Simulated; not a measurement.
## Amorphous silicon nitride (Si$_{45}$N$_{60}$)

A CHGNet melt-quench gave the starting glass, which DFT then relaxed. N atoms were pushed apart under 1.9 Å during the dynamics, to hinder bonds among them. The hot cell started wider than the set density and was brought back towards it in steps. It is the lowest in DFT energy of 2 quenches. It is a model cell: composition and starting density were chosen by hand, and all elements were melted together. No dispersion term was used. It was annealed in between by ab initio MD, 121 steps of 2.0 fs from 1815 K.

Methods: PBE, scalar-relativistic without spin-orbit coupling; r2SCAN, scalar-relativistic without spin-orbit coupling; HSE06, scalar-relativistic without spin-orbit coupling. Geometry, pressure, stress and energy are those of the PBE run. Its sampling: a 2×2×2 Γ-centred mesh; Fermi-Dirac width 0.02 eV; no spin polarisation. Other functionals are single points at the zone centre (r2SCAN at 500 eV; exact exchange cut at the cell's faces), free to take moments where seeds were set. At PBE the levels at the filled edge of the gap are localised (band-tail or defect states), and the nearest spread-out levels lie 2.3 eV apart at the zone centre.

| Property | Value |
|---|---|
| Number of atoms in the cell | 105 |
| Density (held, not predicted) | 2.89 g/cm^3 |
| Volume per atom | 11.51 Å³ |
| Pressure on a 2×2×2 Γ-centred mesh | -52.2 kbar |
| Largest force and stress component on that mesh (the relaxation ran on the zone centre alone) | 0.09 eV/Å and 6.2 GPa |
| Energy relative to beta Si3N4 (lowest mix at this level among the phases computed, not always the ambient ones) | 0.356 eV/atom |
| Level gap on a 2×2×2 Γ-centred mesh (PBE) | 1.74 eV |
| Level gap at the zone centre (PBE) | 1.76 eV |
| Level gap at the zone centre (r2SCAN) | 2.15 eV |
| Level gap at the zone centre (HSE06) | 3.00 eV |

Cut-offs for bonds: Si-Si 2.60 Å, Si-N 2.20 Å, N-N 1.70 Å. Two cations that share two anions don't count as bonded, nor two that share one unless they lie closer than Si-Si 2.38 Å.

```json
{
 "Mean coordination of Si by anions": "4.07 (1 with 3, 40 with 4, 4 with 5)",
 "Mean coordination of N": "3.05 (2 with 2, 53 with 3, 5 with 4)",
 "Mean Si-N bond": "1.791 Å (spread 0.082 Å, 183 counted)",
 "Bond angle at Si": "mean 108.8°, spread 15.2°"
}
```

Its density started from a set value of 2.89 g/cm³. The simulated quench (nominally 300 K/ps over its main leg) is rapid and tends to freeze in more defects than a deposited or slowly cooled glass has. A cell of this size samples the disorder only roughly. The volume was held where the preparation left it, at a PBE pressure of -5.2 GPa (tension). Stress components on the final sampling reach 6.2 GPa.
